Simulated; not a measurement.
# V_Al+Zn_Al (fcc Al host)

Method: PBE, PAW (plane waves to 420 eV). Cell and caveats: 108-site cell; 4×4×4 shifted k-points; start: the Al site; Al 2.86 Å away; finite-size errors of tenths of an eV; the relaxation kept the symmetry of the starting site; relaxed from one start, so a lower configuration may exist.

Neighbours after relaxation, in Å: of the emptied site: Zn 2.77, Al 2.79, Al 2.79, Al 2.79, Al 2.79, Al 2.80, Al 2.80, Al 2.80 (the shell may go on); of the Zn atom: Al 2.77, Al 2.77, Al 2.77, Al 2.77, Al 2.85, Al 2.85, Al 2.89, Al 2.89 (the shell may go on).

Formation energies E_f are those of the neutral cell. Chemical conditions: host crystal and elements as references (Δμ(Al) = 0.00 eV, Δμ(Zn) = 0.00 eV; Zn taken from its element, since no compound that bounds it was computed at this level; only phases computed here count, gases as isolated molecules at 0 K). Reference phases: Al: fcc Al, Zn: hcp Zn.

```
charge         moment (μB)  point group  largest move off a lattice site (Å)  E_f, host crystal and elements as references (eV)
------  ------------------  -----------  -----------------------------------  -------------------------------------------------
0       not spin-polarised          C2v                                 0.09                                               0.61
```

Point groups are those of the whole cell at tolerances of 0.03 and 0.1 Å ("near" where only the looser one holds); none is given for unsettled states.

All states together cost roughly 50 core-minutes.
